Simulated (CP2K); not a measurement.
Worked example: self-consistent single point of CaBr (P6_3mc, 4 atoms in the cell) in CP2K

Method: PBEsol, GPW, DZVP-MOLOPT-SR-GTH basis, GTH-PBE potentials (GTH_POTENTIALS) (CP2K).

Input as run:

```
&GLOBAL
  PROJECT cabr
  RUN_TYPE ENERGY_FORCE
  PRINT_LEVEL LOW
&END GLOBAL
&FORCE_EVAL
  METHOD Quickstep
  STRESS_TENSOR ANALYTICAL
  &DFT
    BASIS_SET_FILE_NAME BASIS_MOLOPT
    POTENTIAL_FILE_NAME GTH_POTENTIALS
    &QS
      METHOD GPW
      EPS_DEFAULT 1E-10
    &END QS
    &MGRID
      CUTOFF 500
      REL_CUTOFF 40
      NGRIDS 5
    &END MGRID
    &SCF
      SCF_GUESS ATOMIC
      EPS_SCF 1E-6
      MAX_SCF 100
      ADDED_MOS 7
      &DIAGONALIZATION
        ALGORITHM STANDARD
      &END DIAGONALIZATION
      &MIXING
        METHOD BROYDEN_MIXING
        ALPHA 0.3
        NBUFFER 10
      &END MIXING
      &SMEAR ON
        METHOD GAUSSIAN
        SIGMA [eV] 0.05
      &END SMEAR
    &END SCF
    &KPOINTS
      SCHEME MACDONALD 6 6 3 0 0 0.1666666667
    &END KPOINTS
    &XC
      &XC_FUNCTIONAL
        &PBE
          PARAMETRIZATION PBESOL
        &END PBE
      &END XC_FUNCTIONAL
    &END XC
    &PRINT
      &MO
        EIGENVALUES T
        OCCUPATION_NUMBERS T
        NDIGITS 8
        FILENAME mo
        &EACH
          QS_SCF 0
        &END EACH
        ADD_LAST NUMERIC
      &END MO
      &MULLIKEN OFF
      &END MULLIKEN
    &END PRINT
  &END DFT
  &SUBSYS
    &CELL
      ABC 4.08415000 4.08415030 9.67213000
      ALPHA_BETA_GAMMA 90.00000000 90.00000000 119.99999757
      PERIODIC XYZ
    &END CELL
    &COORD
      SCALED
      Ca       0.33333300     0.66666700     0.34051000
      Ca       0.66666700     0.33333300     0.84051000
      Br       0.33333300     0.66666700     0.03449000
      Br       0.66666700     0.33333300     0.53449000
    &END COORD
    &KIND Ca
      BASIS_SET DZVP-MOLOPT-SR-GTH
      POTENTIAL GTH-PBE-q10
    &END KIND
    &KIND Br
      BASIS_SET DZVP-MOLOPT-SR-GTH
      POTENTIAL GTH-PBE-q7
    &END KIND
  &END SUBSYS
  &PRINT
    &FORCES ON
    &END FORCES
    &STRESS_TENSOR ON
    &END STRESS_TENSOR
  &END PRINT
&END FORCE_EVAL
```

The program printed (abridged):

```
 GLOBAL| Method name                                                        CP2K
 GLOBAL| Project name                                                       cabr
 GLOBAL| Run type                                                   ENERGY_FORCE

 TOTAL NUMBERS AND MAXIMUM NUMBERS

  Total number of            - Atomic kinds:                                   2
                             - Atoms:                                          4
                             - Shell sets:                                     4
                             - Shells:                                        22
                             - Primitive Cartesian functions:                 20
                             - Cartesian basis functions:                     58
                             - Spherical basis functions:                     54

  Maximum angular momentum of- Orbital basis functions:                        2
                             - Local part of the GTH pseudopotential:          2
                             - Non-local part of the GTH pseudopotential:      4

 SCF PARAMETERS         Density guess:                                    ATOMIC
                        max_scf:                                             100
                        max_diis:                                              4
                        eps_scf:                                        1.00E-06
                        eps_diis:                                       1.00E-01
                        eps_eigval:                                     1.00E-05
                        level_shift [a.u.]:                             0.000000
                        added MOs                                         7    0
                        Mixing method:                            BROYDEN_MIXING
                                                charge density mixing in g-space
                        Smear method:                                   GAUSSIAN
                        Smearing width (sigma) [a.u.]:                  1.84E-03
                        Accuracy threshold:                             1.00E-10
                        No outer SCF

 Extrapolation method: initial_guess

 Number of electrons:                                                         34
 Number of occupied orbitals:                                                 17
 Number of molecular orbitals:                                                24

 Number of orbital functions:                                                 54
 Number of independent orbital functions:                                     54

 SCF WAVEFUNCTION OPTIMIZATION

  Step     Update method      Time    Convergence         Total energy    Change
     1 NoMix/Diag. 0.30E+00      -     1.66315023      -100.4416327070 -1.00E+02
     2 Broy./Diag. 0.30E+00      -     0.01973184       -99.7484225217  6.93E-01
     3 Broy./Diag. 0.30E+00      -     0.02660471      -100.0897062671 -3.41E-01
     4 Broy./Diag. 0.30E+00      -     0.00349828      -100.2496605759 -1.60E-01
     5 Broy./Diag. 0.30E+00      -     0.00084591      -100.2362713867  1.34E-02
     6 Broy./Diag. 0.30E+00      -     0.00061023      -100.2208643720  1.54E-02
     7 Broy./Diag. 0.30E+00      -     0.00012576      -100.2168586482  4.01E-03
     8 Broy./Diag. 0.30E+00      -     0.00010294      -100.2170473628 -1.89E-04
     9 Broy./Diag. 0.30E+00      -     0.00005695      -100.2174775171 -4.30E-04
    10 Broy./Diag. 0.30E+00      -     0.00000492      -100.2176318605 -1.54E-04
    11 Broy./Diag. 0.30E+00      -     0.00000110      -100.2176503691 -1.85E-05
    12 Broy./Diag. 0.30E+00      -     0.00000059      -100.2176379094  1.25E-05

  *** SCF run converged in    12 steps ***

  Electronic density on regular grids:        -33.9999999994        0.0000000006
  Core density on regular grids:               33.9999999968       -0.0000000032
  Total charge density on r-space grids:       -0.0000000026
  Total charge density g-space grids:          -0.0000000026

  Overlap energy of the core charge distribution:               0.00000000000000
  Self energy of the core charge distribution:               -199.95457496915608
  Core Hamiltonian energy:                                     46.19276630800550
  Hartree energy:                                              68.81855649975294
  Exchange-correlation energy:                                -15.27415547796332
  Smearing free energy correction:                             -0.00023027040455
  Fermi energy:                                                 0.17519824158384

  Total energy:                                              -100.21763790935053
  Total energy (extrapolated to sigma->0):                   -100.21752277414825

 ENERGY| Total FORCE_EVAL ( QS ) energy [hartree]           -100.217633886339058

 FORCES| Atomic forces [hartree/bohr]
 FORCES|   Atom     x               y               z               |f|
 FORCES|      1 -1.20552755E-04  6.95768442E-05 -2.53538699E-03   2.53920481E-03
 FORCES|      2  1.20584748E-04 -6.95894179E-05 -2.53649681E-03   2.54031483E-03
 FORCES|      3 -2.53227096E-04  1.46183851E-04  2.51913193E-03   2.53604403E-03
 FORCES|      4  2.53175444E-04 -1.46160027E-04  2.55011921E-03   2.56682071E-03
 FORCES| Sum    -1.96596939E-08  1.12510995E-08 -2.63266120E-06
 FORCES| Total atomic force                                       2.63275864E-06

 STRESS| Analytical stress tensor [bar]
 STRESS|                        x                   y                   z
 STRESS|      x       -5.39277066250E+03   2.83012558295E+02  -7.12682114734E-03
 STRESS|      y        2.83012558295E+02  -5.06616216978E+03   8.58419524405E-03
 STRESS|      z       -7.12682114734E-03   8.58419524405E-03   5.99001337204E+03
 STRESS| 1/3 Trace                                            -1.48963982008E+03
```

The run converged in 12 iterations. It was not spin-polarised, so a magnetic state was not tried. The k-mesh is shifted off Γ in the plane, which breaks the hexagonal symmetry: the in-plane forces, the xy stress and the difference between the xx and yy stresses are artefacts of the mesh, and would vanish by symmetry.

The starting cell comes from a database of computed structures (which also holds hypothetical and non-ambient phases and stackings), without a prior relaxation at this level. Values carry the incompleteness of an atom-centred basis. The potentials were made for another functional than the one used. The run gives no clean gap (levels at the Fermi energy touch, overlap or are partly filled at this smearing), which alone does not show that the compound is a metal.
